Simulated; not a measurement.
# Sr2CrOsO6: pressure series

Take Sr2CrOsO6 (space group R-3, No. 148; antiferromagnetic (moments cancel)) as the base.

```yaml
crystal:
  lattice:
    - [2.74037, 1.58215, 4.44117]
    - [-2.74037, 1.58215, 4.44117]
    - [0.00000, -3.16431, 4.44117]
  atoms:
    - { symbol: Sr, position: [0.74985, 0.74985, 0.74985] }
    - { symbol: Sr, position: [0.25015, 0.25015, 0.25015] }
    - { symbol: Cr, position: [0.50000, 0.50000, 0.50000] }
    - { symbol: Os, position: [0.00000, 0.00000, 0.00000] }
    - { symbol: O, position: [0.71540, 0.78081, 0.25207] }
    - { symbol: O, position: [0.28460, 0.21919, 0.74793] }
    - { symbol: O, position: [0.25207, 0.71540, 0.78081] }
    - { symbol: O, position: [0.74793, 0.28460, 0.21919] }
    - { symbol: O, position: [0.78081, 0.25207, 0.71540] }
    - { symbol: O, position: [0.21919, 0.74793, 0.28460] }
```

Cell and atoms are relaxed at each pressure.

Method: PBEsol, no spin-orbit coupling.

```json
[
 {"pressure (GPa)": "-1", "volume per atom (Å³/atom)": "11.616"},
 {"pressure (GPa)": "0", "volume per atom (Å³/atom)": "11.553"},
 {"pressure (GPa)": "0.3", "volume per atom (Å³/atom)": "11.537"},
 {"pressure (GPa)": "0.7", "volume per atom (Å³/atom)": "11.512"},
 {"pressure (GPa)": "1.5", "volume per atom (Å³/atom)": "11.463"},
 {"pressure (GPa)": "3", "volume per atom (Å³/atom)": "11.377"},
 {"pressure (GPa)": "5", "volume per atom (Å³/atom)": "?"},
 {"pressure (GPa)": "7.5", "volume per atom (Å³/atom)": "11.138"},
 {"pressure (GPa)": "10", "volume per atom (Å³/atom)": "11.016"}
]
```

Fit the third-order Birch–Murnaghan form P(V) = (3B₀/2)[(V₀/V)^(7/3) − (V₀/V)^(5/3)]·[1 + (3/4)(B₀′ − 4)((V₀/V)^(2/3) − 1)] (squares taken in P) to the rows shown and predict the withheld row.

Least squares on the printed values gives V₀ = 11.554 Å³/atom, B₀ = 188 GPa, B₀′ = 4.6; this predicts 11.267 Å³/atom, and the run gives 11.267 Å³/atom, in agreement.

Other magnetic orders, which the real material may have, were not ruled out. Load acts through the strain it causes; cell and atoms are relaxed under it. Whether these cells are dynamically stable was not tested. No other phases were tried under pressure. Starting moments died away, wholly or in part, for the base; another magnetic solution may exist. No Hubbard U is applied.
